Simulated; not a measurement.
Starting structure for F on the 1x1 (110) surface of 3C silicon carbide (cut with top plane C + Si), one in a 1x1 cell, started at the site 'bridge C-Si (span 3.9 Å)'.

Host crystal: 3C silicon carbide, with a band gap (PBE, scalar-relativistic without spin-orbit coupling).

```yaml
crystal:
  lattice:
    - [3.09713, 0.00000, 0.00000]
    - [0.00000, 4.38000, 0.00000]
    - [0.00000, 0.00000, 27.00000]
  atoms:
    - { symbol: C, position: [0.00000, 0.73682, 0.35704] }
    - { symbol: Si, position: [0.50000, 0.54251, 0.36602] }
    - { symbol: C, position: [0.50000, 0.23708, 0.41341] }
    - { symbol: Si, position: [0.00000, 0.99317, 0.41191] }
    - { symbol: C, position: [0.00000, 0.74537, 0.47117] }
    - { symbol: Si, position: [0.50000, 0.49527, 0.47189] }
    - { symbol: C, position: [0.50000, 0.24533, 0.52883] }
    - { symbol: Si, position: [0.00000, 0.99523, 0.52811] }
    - { symbol: C, position: [0.00000, 0.73700, 0.58659] }
    - { symbol: Si, position: [0.50000, 0.49309, 0.58809] }
    - { symbol: C, position: [0.50000, 0.23672, 0.64296] }
    - { symbol: Si, position: [0.00000, 0.04241, 0.63398] }
    - { symbol: F, position: [0.25000, 0.63957, 0.67185] }
```

These are PBE (plane waves to 420 eV, PAW) values and carry that method's errors.

Model: 13-atom slab, 7.7 Å thick at the start under the adsorbate (thin: gaps and levels are the slab's own), 6x6x1 mesh, Fermi-Dirac 0.01 eV, dipole correction, 6 atoms held, the rest relaxed; no symmetry held; spin-polarised, no spin-orbit, no U, no dispersion correction. Held atoms (counted from 1): 1, 2, 3, 4, 5, 6.

Task: Which atoms move most when this structure relaxes, how far, and what energy is gained?

Result: the energy falls by 2.78 eV. The run ends with a moment of 1.0 μB a cell. At the end it is bonded to Si. In PBE it is, or lies within 0.03 eV of, the lowest of the starts that converged. Moves over a fifth of the largest (Å, atoms counted from 1):

```csv
atom,Δx,Δy,Δz
F13,-0.76,0.65,0.58
Si12,0.01,-0.21,0.28
```

Path of the relaxation:

```csv
step,E − E_final (eV)
1,2.775
2,1.852
3,0.843
4,0.466
6,0.087
7,0.020
8,0.000
9,0.000
```
